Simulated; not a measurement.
wurtzite AlN, (11-20) cell, on its own PBE lattice.

```yaml
crystal:
  lattice:
    - [5.42176, 0.00000, 0.00000]
    - [0.00000, 5.01815, 0.00000]
    - [0.00000, 0.00000, 3.13023]
  atoms:
    - { symbol: Al, position: [0.00000, 0.99723, 0.00000] }
    - { symbol: N, position: [0.00000, 0.37877, 0.00000] }
    - { symbol: Al, position: [0.66667, 0.49723, 0.00000] }
    - { symbol: N, position: [0.66667, 0.87877, 0.00000] }
    - { symbol: Al, position: [0.50000, 0.99723, 0.50000] }
    - { symbol: N, position: [0.50000, 0.37877, 0.50000] }
    - { symbol: Al, position: [0.16667, 0.49723, 0.50000] }
    - { symbol: N, position: [0.16667, 0.87877, 0.50000] }
```

Values marked by level come from PBE (plane waves to 420 eV, PAW); r2SCAN (plane waves to 500 eV, PAW); PBE with spin-orbit coupling (plane waves to 420 eV, PAW); HSE06 (plane waves to 420 eV, PAW); HSE06 with spin-orbit coupling (plane waves to 420 eV, PAW). Geometries and values that name no level are of the first. Values not marked SOC have no spin–orbit coupling; PBE gaps are too small against experiment. Its k-point mesh 6×6×10, Fermi–Dirac width 0.01 eV. HSE06 ran on meshes of its own (4×4×6, 3×4×5); its edges and gaps are taken over the mesh and over extra points off it, mostly where PBE has its edges.

All levels ran on one geometry.

```
level        mesh  gap (eV)  valence edge over the mean potential (eV)  conduction edge (eV)
---------  ------  --------  -----------------------------------------  --------------------
PBE        6×6×10      4.03                                       3.65                  7.68
r2SCAN     6×6×10      4.67                                       3.39                  8.06
HSE06       4×4×6      5.38                                       2.73                  8.11
PBE+SOC    6×6×10      4.03                                       3.65                  7.68
HSE06+SOC   3×4×5      5.38                                       2.73                  8.11
```
